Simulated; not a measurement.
## GaN, alloy series

Consider GaN in the zinc blende structure (space group F-43m, No. 216; a = 4.4979 Å).

The other end (x = 1) is InN in the zinc blende structure (space group F-43m, No. 216): 15.62 Å³/atom, gap zero; this end may not be an ambient phase.

In replaces a fraction x of Ga; each row is one arrangement (x, atoms in the cell, starting space group or random), fully relaxed.

All numbers come from r2SCAN (PAW, spin-orbit coupling left out).

For the base:

| Property | Result |
|---|---|
| Band gap | 2.17 eV |

Question: The aim is a band gap between 0.63 eV and 0.71 eV. Which of these changes reaches it?
A) x(In) = 0.75, 8 atoms, P-4m2
B) x(In) = 0.333, 6 atoms, Imm2
C) x(In) = 0.5, 8 atoms, Cm

Answer: C, x(In) = 0.5, 8 atoms, Cm. It gives 0.67 eV; x(In) = 0.75, 8 atoms, P-4m2 gives 0.19 eV; x(In) = 0.333, 6 atoms, Imm2 gives 1.06 eV. Changes not listed may reach it too

Each cell is one ordered arrangement of few atoms, which overstates ordering effects compared with a random alloy. Whether these cells are dynamically stable was not tested. All final runs are without spin polarisation. This is not the structure that GaN has at room temperature and ambient pressure. This is not the structure that InN has at room temperature and ambient pressure. The zero or small gap of In3GaN4 and InN can change with the level of theory.
